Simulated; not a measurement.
**Converging shifted k-point meshes: RuAl (P4mm, 2 atoms in the cell)**

```
CELL_PARAMETERS angstrom
      2.97505     0.00000     0.00000
      0.00000     2.97505     0.00000
      0.00000     0.00000     2.97505
ATOMIC_POSITIONS crystal
  Al 0.50000 0.50000 0.51681
  Ru 0.00000 0.00000 0.00000
```

Level of theory: PBE (plane waves, PAW).

Base settings: basis.ecutwfc = 420 eV; kpoints.mp_grid.grid = 11 11 11; hamiltonian.xc = pbe; hamiltonian.pseudopotentials = {kind: paw} (the program's default PAW files); scf.occupations.method = fermi_dirac; scf.occupations.width = 0.1 eV.

In this ladder: kpoints.mp_grid.shift = 0.5 0.5 0.5.

Only quantities that move along the ladder and can be compared are tabulated.

The count of work is k-points × plane waves × bands × iterations; it is no time. Core times come from one kind of shared machine, to one figure; runs under 30 s give none.

The starting cell has typed, rounded lattice constants, without a prior relaxation at this level. Its lattice was rescaled by up to half a per cent. One atom was moved a little off its site on purpose. Spin polarisation is off. In the base run, with a pressure of about 7 GPa the cell is away from its equilibrium volume at this level. The program's pressure includes its estimate of the finite-basis (Pulay) stress.

```csv
kpoints.mp_grid.grid,free energy less the last step's (meV/atom),pressure (GPa),largest difference of a force vector from the last step's (eV/Å),count of work / last,core time / last (rough)
2 2 2,-226.62,3.09,0.031,0.00038,–
3 3 3,-38.42,5.35,0.022,0.0019,–
4 4 4,127.66,9.57,0.006,0.0019,–
5 5 5,-2.91,6.81,0.002,0.0058,–
6 6 6,-2.02,6.79,0.002,0.0058,–
7 7 7,12.78,6.87,0.006,0.013,–
8 8 8,-16.21,6.21,0.002,0.013,–
9 9 9,1.23,6.70,0.000,0.024,–
10 10 10,3.22,6.70,0.002,0.024,–
11 11 11,-3.96,6.54,0.001,0.041,–
12 12 12,2.96,6.76,0.000,0.041,–
13 13 13,0.92,6.66,0.000,0.064,–
14 14 14,-1.08,6.63,0.000,0.064,–
16 16 16,-0.12,6.64,0.000,0.094,–
18 18 18,0.41,6.67,0.000,0.13,–
19 19 19,-0.18,6.64,0.000,0.18,–
22 22 22,-0.10,6.64,0.000,0.24,–
24 24 24,0.14,6.66,0.000,0.30,–
26 26 26,-0.01,6.65,0.000,0.38,–
29 29 29,0.01,6.65,0.000,0.58,0.6
33 33 33,0.01,6.65,0.000,0.85,0.9
36 36 36,0.00,6.65,0.000,1.0,1
```

Coarsest kpoints.mp_grid.grid that holds the free energy within 0.5 meV/atom of the last step, with all finer ones: 16 16 16, at 0.094 of the last step's count of work; the step before is off by 1.1 meV/atom.

Coarsest kpoints.mp_grid.grid that holds the pressure within 0.5 GPa of the last step, with all finer ones: 5 5 5, at 0.0058 of the last step's count of work; the step before is off by 2.9 GPa.

Coarsest kpoints.mp_grid.grid that holds the forces within 0.005 eV/Å of the last step, with all finer ones: 8 8 8, at 0.013 of the last step's count of work; the step before is off by 0.006 eV/Å.

Keys are those of the program.
